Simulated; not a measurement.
Cubic Pa-3 C2H2 (model structure), treated with PBE (plane waves, PAW).

Run with plane-wave cutoff 500 eV, 6×6×6 k mesh, gaussian smearing 0.02 eV, scalar-relativistic PAW data made under PBE.

Cell (relaxed at this level):

```
CH
1.0
    6.36165     0.00000     0.00000
    0.00000     6.36165     0.00000
    0.00000     0.00000     6.36165
H C
8 8
Cartesian
  0.96823   0.96823   0.96823
  2.21259   5.39341   4.14905
  5.39341   4.14905   2.21259
  4.14905   2.21259   5.39341
  5.39341   5.39341   5.39341
  4.14905   0.96823   2.21259
  0.96823   2.21259   4.14905
  2.21259   4.14905   0.96823
  0.34887   0.34887   0.34887
  2.83196   6.01278   3.52969
  6.01278   3.52969   2.83196
  3.52969   2.83196   6.01278
  6.01278   6.01278   6.01278
  3.52969   0.34887   2.83196
  0.34887   2.83196   3.52969
  2.83196   3.52969   0.34887
```

Q: What does this level give for the band gap?

A: 
band gap: 5.56 eV (on the SCF k mesh)

Note: the relaxation could raise the start's symmetry but not lower it, so the cell can be a saddle point.

Computed values are for the static lattice.

It cost around 110 core-seconds (rough) of CPU time.

A model structure was made by putting elements into a prototype or built by hand; it is no filed structure, need not be a known phase, and can be a saddle point held by its symmetry.

The program is an electronic-structure code.
